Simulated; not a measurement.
Starting structure for HF on the (110) surface of silicon (H on every dangling bond; a constructed slab, bottom: 2 Si), one in a cell of 42 Å², started at the site 'top H'.

```yaml
crystal:
  lattice:
    - [7.73575, 0.00000, 0.00000]
    - [0.00000, 5.47000, 0.00000]
    - [0.00000, 0.00000, 31.50000]
  atoms:
    - { symbol: Si, position: [0.25441, 0.49780, 0.34731] }
    - { symbol: Si, position: [0.75441, 0.49780, 0.34731] }
    - { symbol: Si, position: [0.00440, 0.25284, 0.34730] }
    - { symbol: Si, position: [0.50440, 0.25284, 0.34730] }
    - { symbol: Si, position: [0.00478, 0.00013, 0.40804] }
    - { symbol: Si, position: [0.50478, 0.00013, 0.40804] }
    - { symbol: Si, position: [0.25478, 0.75047, 0.40805] }
    - { symbol: Si, position: [0.75478, 0.75047, 0.40805] }
    - { symbol: Si, position: [0.25501, 0.50022, 0.46934] }
    - { symbol: Si, position: [0.75501, 0.50022, 0.46934] }
    - { symbol: Si, position: [0.00501, 0.25039, 0.46933] }
    - { symbol: Si, position: [0.50501, 0.25039, 0.46933] }
    - { symbol: Si, position: [0.00501, 0.00022, 0.53066] }
    - { symbol: Si, position: [0.50501, 0.00022, 0.53066] }
    - { symbol: Si, position: [0.25501, 0.75039, 0.53067] }
    - { symbol: Si, position: [0.75501, 0.75039, 0.53067] }
    - { symbol: Si, position: [0.25478, 0.50013, 0.59196] }
    - { symbol: Si, position: [0.75478, 0.50013, 0.59196] }
    - { symbol: Si, position: [0.00478, 0.25047, 0.59195] }
    - { symbol: Si, position: [0.50478, 0.25047, 0.59195] }
    - { symbol: Si, position: [0.00441, 0.99780, 0.65268] }
    - { symbol: Si, position: [0.50441, 0.99780, 0.65268] }
    - { symbol: Si, position: [0.25440, 0.75284, 0.65270] }
    - { symbol: Si, position: [0.75440, 0.75284, 0.65270] }
    - { symbol: H, position: [0.25457, 0.65600, 0.30831] }
    - { symbol: H, position: [0.75457, 0.65600, 0.30831] }
    - { symbol: H, position: [0.00453, 0.09475, 0.30829] }
    - { symbol: H, position: [0.50453, 0.09475, 0.30829] }
    - { symbol: H, position: [0.00457, 0.15600, 0.69169] }
    - { symbol: H, position: [0.50457, 0.15600, 0.69169] }
    - { symbol: H, position: [0.25453, 0.59476, 0.69171] }
    - { symbol: H, position: [0.75453, 0.59476, 0.69171] }
    - { symbol: F, position: [0.00457, 0.15600, 0.75139] }
    - { symbol: H, position: [0.12091, 0.15600, 0.74504] }
```

Level of theory: PBE with D3(BJ) dispersion (plane waves to 420 eV, PAW).

Model: 34-atom slab, 12.1 Å thick at the start with caps and adatoms under the adsorbate (thin: gaps and levels are the slab's own), 3x4x1 mesh, Fermi-Dirac 0.01 eV, dipole correction, 16 atoms held, the rest relaxed; no symmetry held; no spin, no spin-orbit, no U. Held atoms (counted from 1): 1, 2, 3, 4, 5, 6, 7, 8, 9, 10, 11, 12, 25, 26, 27, 28.

Task: Which atoms move most when this structure relaxes, how far, and what energy is gained?

Result: the energy falls by 0.32 eV. At the end no host atom lies within bonding distance. In D3-corrected PBE it is, or lies within 0.03 eV of, the lowest of the starts that converged. Moves over a fifth of the largest (Å, atoms counted from 1):

| atom | Δx | Δy | Δz |
|---|---|---|---|
| F33 | 0.03 | 1.84 | -0.15 |
| H34 | -0.88 | 1.09 | -0.51 |

Path of the relaxation:

```
step  E − E_final (eV)  largest force component (eV/Å)
----  ----------------  ------------------------------
1                0.316                           0.929
5                0.087                           0.149
10               0.075                           0.555
15               0.039                           0.147
19               0.022                           0.432
23               0.014                           0.167
27               0.002                           0.190
31               0.000                           0.013
```
